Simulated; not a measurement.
**Co3W under a change: strain tensor (xx, yy, zz, yz, xz, xy) = (+0.90, +0.12, +0.25, −0.13, +0.32, −0.23) %**

The parent structure is Co3W (space group P6_3/mmc, No. 194; a = 5.046 Å, c = 4.045 Å; weakly magnetic (sensitive to the mesh)). Axes: x lies along a and z along c of the hexagonal cell.

Perturbation: the symmetric strain tensor [0.0090 -0.0023 0.0032; -0.0023 0.0012 -0.0012; 0.0032 -0.0012 0.0025]; the atoms relax in the strained cell.

Computed with PBEsol, without spin-orbit coupling. Settings: 11×11×12 k-points, 0.05 eV Fermi–Dirac smearing.

The volume per atom rises by 0.14 Å³ (11.15 Å³ → 11.29 Å³) and the space group becomes P-1 (No. 2) (base: P6_3/mmc (No. 194)). The shortest interatomic distance increases by 0.006 Å (2.448 Å → 2.454 Å) and the energy rises by 2.4 meV/atom. The pressure (mean of the normal stresses, compression positive) goes from zero to -3.7 GPa and the band gap remains zero. The crystal stays weakly magnetic: the total moment goes from 1.4 to 1.5 μB per cell and the largest site moment from 0.29 to 0.32 μB. The stress (xx, yy, zz, yz, xz, xy; compression positive) comes out as (-5.2, -2.8, -3.1, 0.3, -0.8, 0.7) GPa (rough).

Cost of the whole job for the changed cell (relaxation, final SCF and bands): very roughly 50 core-minutes.

Other magnetic orders, which the real material may have, were not ruled out. Without a gap, meshes like the base's 11×11×12 leave anisotropic stresses uncertain by several tenths of a GPa, and small strain energies with them. No phonon test of stability was made. Seeded moments were not kept for the base.
